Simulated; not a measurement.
Consider ZrO$_{2}$ (space group P2_1/c, No. 14).

```xyz
12
Lattice="5.1893 0.0000 0.0000 0.0000 5.2418 0.0000 -0.9034 0.0000 5.3026" Properties=species:S:1:pos:R:3 pbc="T T T"
Zr     1.2409     0.2298     1.1144
Zr     3.4967     2.8507     1.5369
Zr     3.0450     5.0120     4.1882
Zr     0.7892     2.3911     3.7657
O      0.0203     1.7095     1.8571
O      4.7173     4.3304     0.7943
O      4.2656     3.5323     3.4456
O     -0.4314     0.9114     4.5084
O      1.9114     3.9667     2.5202
O      2.8261     1.3458     0.1311
O      2.3744     1.2751     2.7824
O      1.4597     3.8960     5.1715
```

Cartesian axes are those of the cell as printed.

Computed with PBE (PAW, scalar-relativistic without spin-orbit coupling), earlier PAW set.

Before the change:

The gap character comes out as indirect, Γ → Y₂.

Perturbation: compressive biaxial strain of 2.43 % in the (001) plane, as in epitaxy on a mismatched substrate; the out-of-plane cell vector and the atoms relax.

Q: How does this affect the gap character?

A: The gap character goes from indirect, Γ → Y₂ to indirect, k = (0.400, 0, 0.200) in the run's primitive reciprocal basis → Y₂. The valence-band top leaves Γ, but lies only about 0.015 eV above the level there, and its position is that of the nearest point sampled on a 5×5×5 mesh, not an exact maximum.

No phonon test of stability was made.
